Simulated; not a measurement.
zinc blende HgS, (111) cell, strained to Ge (HgS held in this type, which need not be the stable form; held in plane at the lattice of Ge): strain -3.82 and -3.82 % in plane, +3.37 % along the normal after relaxing.

```xyz
6
Lattice="4.0750 0.0000 0.0000 -2.0375 3.5290 0.0000 0.0000 0.0000 10.7278" Properties=species:S:1:pos:R:3 pbc="T T T"
Hg     0.0000     0.0000     0.0707
S      0.0000     0.0000     2.6112
Hg     0.0000     2.3527     3.6467
S      0.0000     2.3527     6.1872
Hg     2.0375     1.1763     7.2226
S      2.0375     1.1763     9.7631
```

Levels used, each named beside its values: PBE (plane waves to 420 eV, PAW); PBE with spin-orbit coupling (plane waves to 420 eV, PAW); HSE06 (plane waves to 420 eV, PAW). Geometries and values that name no level are of the first. Values not marked SOC have no spin–orbit coupling. Its k-point mesh 9×9×3, Fermi–Dirac width 0.01 eV. HSE06 ran on meshes of its own (6×6×2); its edges and gaps are taken over the mesh and over extra points off it, mostly where PBE has its edges.

All levels ran on one geometry.

```csv
level,mesh,gap (eV),valence edge over the mean potential (eV),conduction edge (eV)
PBE,9×9×3,under 0.05,–,–
HSE06,6×6×2,0.26,1.91,2.18
PBE+SOC,9×9×3,under 0.05,–,–
```
